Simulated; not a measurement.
SiF₄ (I-43m, No. 217, 5 atoms in the cell) was calculated with r²SCAN+rVV10 (plane waves, PAW).

Settings: plane-wave cutoff 560 eV, 10×10×10 k mesh, Fermi–Dirac smearing 0.01 eV, scalar-relativistic PAW data made under PBE.

Computed at the level's own relaxed cell.

```
CELL_PARAMETERS angstrom
     -2.62117     2.62117     2.62117
      2.62117    -2.62117     2.62117
      2.62117     2.62117    -2.62117
ATOMIC_POSITIONS crystal
  Si 0.00000 0.00000 0.00000
  F  0.65610 0.65610 0.65610
  F  0.00000 0.00000 0.34390
  F  0.00000 0.34390 0.00000
  F  0.34390 0.00000 0.00000
```

Question: List the 17 lowest band energies at Γ above −25 eV (eV, relative to the valence band maximum), grouping those that round alike.

Answer: At Γ: -22.77, -21.60 (×3), -4.69, -3.58 (×3), -1.09 (×2), -0.84 (×3), -0.80 (×3), 8.80.
